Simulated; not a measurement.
β-phase GaSe (model structure) was calculated with r²SCAN (plane waves, PAW).

Rigid layers of the crystal as relaxed at this level are moved apart or together:

```json
[
 {"run": "1", "k mesh": "12×12×4", "layer repeat (Å)": "7.675", "energy against free layers (meV/Å²)": "2.70", "gap on the mesh (eV)": "1.018"},
 {"run": "2", "k mesh": "12×12×4", "layer repeat (Å)": "7.825", "energy against free layers (meV/Å²)": "-0.37", "gap on the mesh (eV)": "1.195"},
 {"run": "3", "k mesh": "12×12×2", "layer repeat (Å)": "7.975", "energy against free layers (meV/Å²)": "-2.14", "gap on the mesh (eV)": "1.318"},
 {"run": "4", "k mesh": "12×12×2", "layer repeat (Å)": "8.175", "energy against free layers (meV/Å²)": "-3.22", "gap on the mesh (eV)": "1.475"},
 {"run": "5", "k mesh": "12×12×2", "layer repeat (Å)": "8.475", "energy against free layers (meV/Å²)": "-3.36", "gap on the mesh (eV)": "1.686"},
 {"run": "6", "k mesh": "12×12×2", "layer repeat (Å)": "8.975", "energy against free layers (meV/Å²)": "-2.29", "gap on the mesh (eV)": "1.950"},
 {"run": "7", "k mesh": "12×12×2", "layer repeat (Å)": "9.975", "energy against free layers (meV/Å²)": "-0.61", "gap on the mesh (eV)": "2.249"},
 {"run": "8", "k mesh": "12×12×2", "layer repeat (Å)": "11.975", "energy against free layers (meV/Å²)": "-0.02", "gap on the mesh (eV)": "2.425"}
]
```

The lowest energy of these points lies at a layer repeat of 8.47 Å.

Spin–orbit coupling is not included.

A model structure was made by putting elements into a prototype or built by hand; here it ended with the formula and space group of a phase in our tables.

The program is a quantum-chemistry and plane-wave code.
